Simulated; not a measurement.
# A computed series for Li: response to strain

Base system: Li in the bcc (W type) structure (space group Im-3m, No. 229; a = 3.435 Å; relaxed with 0.1 eV smearing). Axes: x, y, z lie along the cube axes.

Strains are applied to the cell and any free atomic positions relax; under biaxial strain the out-of-plane vector relaxes too.

All numbers come from PBE/PAW, scalar-relativistic without spin-orbit coupling.

Notes on the quantities. in-plane stress: mean in-plane stress (compression positive).

| change | out-of-plane strain | in-plane stress | shortest interatomic distance |
|---|---|---|---|
| base | – | – | 2.975 Å |
| biaxial strain −3.00 %, plane normal [001], relaxed out of plane | +6.27 % | 0.0 GPa | 2.980 Å |
| biaxial strain −2.50 %, plane normal [001], relaxed out of plane | +5.09 % | 0.0 GPa | 2.978 Å |
| biaxial strain −2.00 %, plane normal [001], relaxed out of plane | +3.99 % | 0.0 GPa | 2.976 Å |
| biaxial strain −1.00 %, plane normal [001], relaxed out of plane | +1.91 % | 0.0 GPa | 2.974 Å |
| biaxial strain −0.50 %, plane normal [001], relaxed out of plane | +0.97 % | 0.0 GPa | 2.975 Å |
| biaxial strain +1.50 %, plane normal [001], relaxed out of plane | -2.49 % | -0.1 GPa | 2.981 Å |
| biaxial strain +2.00 %, plane normal [001], relaxed out of plane | -3.22 % | -0.1 GPa | 2.984 Å |
| biaxial strain +2.50 %, plane normal [001], relaxed out of plane | -3.90 % | -0.2 GPa | 2.987 Å |
| biaxial strain +3.00 %, plane normal [001], relaxed out of plane | [?] | [?] | [?] |

Complete the table.


- biaxial strain +3.00 %, plane normal [001], relaxed out of plane, out-of-plane strain: -4.54 %
- biaxial strain +3.00 %, plane normal [001], relaxed out of plane, in-plane stress: -0.3 GPa
- biaxial strain +3.00 %, plane normal [001], relaxed out of plane, shortest interatomic distance: 2.991 Å

Stability against distortions was not tested.
